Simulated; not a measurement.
The reference is InP in the zinc blende structure (space group F-43m, No. 216; a = 5.8784 Å). Axes: x, y, z lie along the cube axes.

Computed with DFT with PBEsol, PAW potentials and a 420 eV plane-wave cutoff, without spin-orbit coupling.

Strains are applied to the cell and any free atomic positions relax; under biaxial strain the out-of-plane vector relaxes too.

One change was made to it. Results:

```csv
quantity,base,after
volume per atom,25.39 Å³,26.29 Å³
energy relative to the base (free energy F),0 meV/atom,+13 meV/atom
```

Task: Which change produced these results?
A) biaxial strain −1.67 %, plane normal [111], relaxed out of plane
B) biaxial strain +2.50 %, plane normal [111], relaxed out of plane
C) biaxial strain +1.25 %, plane normal [111], relaxed out of plane
D) biaxial strain −0.42 %, plane normal [111], relaxed out of plane
E) biaxial strain +0.42 %, plane normal [111], relaxed out of plane

Result: B, biaxial strain +2.50 %, plane normal [111], relaxed out of plane. For comparison, the energy relative to the base in the other runs: biaxial strain +0.42 %, plane normal [111], relaxed out of plane gives +0.4 meV/atom; biaxial strain −1.67 %, plane normal [111], relaxed out of plane gives +6.3 meV/atom; biaxial strain −0.42 %, plane normal [111], relaxed out of plane gives +0.4 meV/atom; biaxial strain +1.25 %, plane normal [111], relaxed out of plane gives +3.4 meV/atom.

No phonon test of stability was made.
